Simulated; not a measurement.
Start from LiOsO$_{3}$ (space group R3c, No. 161; a = 5.0296 Å, c = 13.2190 Å (hexagonal axes)).

All numbers come from PBEsol/PAW, no spin-orbit coupling.

For the base:

```
Quantity                 Value
---------------  -------------
Space group      R3c (No. 161)
Volume per atom        9.65 Å³
```

Modification: Ba takes the place of Li on all its sites; the structure is relaxed again.

Task: How does this affect the space group and volume per atom?

Result: The space group goes from R3c (No. 161) to Pm-3m (No. 221); the volume per atom grows by 3.01 Å³, from 9.65 Å³ to 12.66 Å³.

A substituted structure can be a hypothetical phase: it was relaxed in the symmetry of its start and not tested for stability. In one run the seeded moments were lost during the SCF. No Hubbard U is applied, and the spin state is the run's own (BaOsO3 without spin polarisation; LiOsO3 without spin polarisation); both come out metallic.
